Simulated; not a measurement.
We look at the formation energy of V_Be in Be (hcp, P6₃/mmc). Reaction: 35 Be (hcp) → cell A.

Cell A: a supercell of 36 sites of Be (hcp, P6₃/mmc) with one empty Be site amid 12 Be; spin state with PBE: run without spin, k-point mesh 6×6×5.
```
CELL_PARAMETERS angstrom
      6.79240     0.00000     0.00000
     -3.39620     5.88239     0.00000
      0.00000     0.00000     7.12576
ATOMIC_POSITIONS crystal
  Be 0.10959 0.21918 0.24802
  Be 0.00000 0.00000 0.50000
  Be 0.10959 0.21918 0.75198
  Be 0.99809 0.33194 0.00000
  Be 0.11147 0.55573 0.24949
  Be 0.00107 0.33442 0.50000
  Be 0.11147 0.55573 0.75051
  Be 0.99809 0.66615 0.00000
  Be 0.10959 0.89041 0.24802
  Be 0.00107 0.66665 0.50000
  Be 0.10959 0.89041 0.75198
  Be 0.33385 0.00191 0.00000
  Be 0.44008 0.22004 0.24894
  Be 0.33335 0.99893 0.50000
  Be 0.44008 0.22004 0.75106
  Be 0.33385 0.33194 0.00000
  Be 0.44427 0.55573 0.24949
  Be 0.33335 0.33442 0.50000
  Be 0.44427 0.55573 0.75051
  Be 0.33333 0.66667 0.00000
  Be 0.44427 0.88853 0.24949
  Be 0.33333 0.66667 0.50000
  Be 0.44427 0.88853 0.75051
  Be 0.66806 0.00191 0.00000
  Be 0.77996 0.22004 0.24894
  Be 0.66558 0.99893 0.50000
  Be 0.77996 0.22004 0.75106
  Be 0.66667 0.33333 0.00000
  Be 0.77996 0.55992 0.24894
  Be 0.66667 0.33333 0.50000
  Be 0.77996 0.55992 0.75106
  Be 0.66806 0.66615 0.00000
  Be 0.78082 0.89041 0.24802
  Be 0.66558 0.66665 0.50000
  Be 0.78082 0.89041 0.75198
```

Reference: Be (hcp, P6₃/mmc), 36 atoms in the cell, the relaxed perfect crystal repeated, atoms not moved again, k-point mesh 6×6×5 on the run's own vectors.

Computed with an electronic-structure code (plane waves, PAW), the program's default PAW set, cutoff 500 eV. The structures are at rest with PBE, within the held lattices; other levels are single points on them. Neutral cells; Fermi-Dirac smearing of at most 0.10 eV in the solids, energies taken to zero width. The lattices are those relaxed with PBE, so at other levels the solids can be strained. Larger cells are relaxed from a start prepared with the learned potential CHGNet, on a coarser mesh till forces fall under 0.03 eV/Å, which some starts already meet. A dispersion term (D3(BJ), or D4 for r2SCAN) was computed beside these levels and is taken off wherever the name lacks it. The PAW files were made for PBE and serve at the other functionals too. Space groups of crystals are read within 0.01 Å. Static lattices, no vibrational contributions. No structure search was made; lower ones may exist. No correction for cell size. Mesh and cell size may move defect energies by 0.1 eV or more. Cell A has symmetry P-6m2 within 0.02 Å and got no random move, so less symmetric positions, which may lie lower, weren't tried.

Question: Give the value at the level r2SCAN.

Answer: 0.97 eV, for 35 Be (hcp) → cell A.

The program is a code for electronic structure.
